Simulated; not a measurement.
Zinc-blende AlN (not the stable wurtzite phase) under load, which lowers its space group to I-4m2, r2SCAN with spin-orbit coupling, rigid bands. Condition of this run: uniaxial stress along [001] of -22.5 GPa (compression positive) (the target of the relaxation). Band gap 3.48 eV, N_c = 1.25e19 cm⁻³ and N_v = 2.50e20 cm⁻³ at 300 K, conductivity masses along z (a = (0.00, 2.13, 2.40) Å; b = (2.13, 0.00, 2.40) Å; c = (2.13, 2.13, 0.00) Å) of 0.392 mₑ (electrons) and 2.65 mₑ (holes). Take k_BT = 0.02585 eV.

Q: A film of it is 3 nm thick, with its normal along the direction named. Estimate the confinement energies in an infinite well.

A: ħ²π²/(2m t²) = 0.376 eV·nm²/(m/mₑ × t²) gives 107 meV for electrons and 15.8 meV for holes, so the gap would widen to about 3.60 eV. Finite barriers and nonparabolic bands lower this, and with several valleys or bands the heaviest mass along the normal sets the lowest level, not this average.

Q: What thermal injection velocity √(2k_BT/πm) limits a ballistic channel along the direction named?

A: 8.59e6 cm/s for electrons and 3.31e6 cm/s for holes, a ratio of √(m_h/m_e) = 2.60, for dilute carriers.

Q: Find the intrinsic carrier density and the intrinsic Fermi level.

A: n_i = √(N_c N_v) exp(−E_g/2k_BT) = 5.59e19 × exp(−67.31) = 3.3e-10 cm⁻³. The level lies (k_BT/2) ln(N_v/N_c) = 39 meV from mid-gap (positive towards the conduction band). Each 0.1 eV added to the gap lowers n_i by a factor of 6.9.

Rigid bands with the computed gap; masses take one relaxation time for all states. Geometry: cell and atoms relaxed with PBEsol.
